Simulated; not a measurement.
Ca, response to strain

Base system: Ca in the fcc (Cu type) structure (space group Fm-3m, No. 225; relaxed with 0.1 eV smearing).

```
Ca
1.0
    0.00000     2.72790     2.72790
    2.72790     0.00000     2.72790
    2.72790     2.72790     0.00000
Ca
1
Direct
  0.00000   0.00000   0.00000
```

Cartesian axes are those of the cell as printed.

Strains are applied to the cell and any free atomic positions relax; under biaxial strain the out-of-plane vector relaxes too.

Computed with plane-wave PAW DFT at the PBEsol level (unnamed code 420 eV), spin-orbit coupling left out.

Notes on the quantities. energy relative to the base: free energy F.

```json
[
 {"biaxial strain, plane normal [111], relaxed out of plane (%)": "-2.5", "energy relative to the base (meV/atom)": "7.6"},
 {"biaxial strain, plane normal [111], relaxed out of plane (%)": "-2.08", "energy relative to the base (meV/atom)": "5.2"},
 {"biaxial strain, plane normal [111], relaxed out of plane (%)": "-1.67", "energy relative to the base (meV/atom)": "?"},
 {"biaxial strain, plane normal [111], relaxed out of plane (%)": "-1.25", "energy relative to the base (meV/atom)": "1.8"},
 {"biaxial strain, plane normal [111], relaxed out of plane (%)": "-0.83", "energy relative to the base (meV/atom)": "0.8"},
 {"biaxial strain, plane normal [111], relaxed out of plane (%)": "-0.42", "energy relative to the base (meV/atom)": "0.2"},
 {"biaxial strain, plane normal [111], relaxed out of plane (%)": "0", "energy relative to the base (meV/atom)": "0.0"}
]
```

Fit ΔE = Aε² + Bε³ (ε in %) to the rows shown and predict the withheld row.

Least squares on the printed values gives A = 1.11 and B = -0.043 meV/atom (largest residual 0.0 meV/atom); this predicts 3.3 meV/atom, and the run gives 3.3 meV/atom, in agreement.

No phonon test of stability was made.
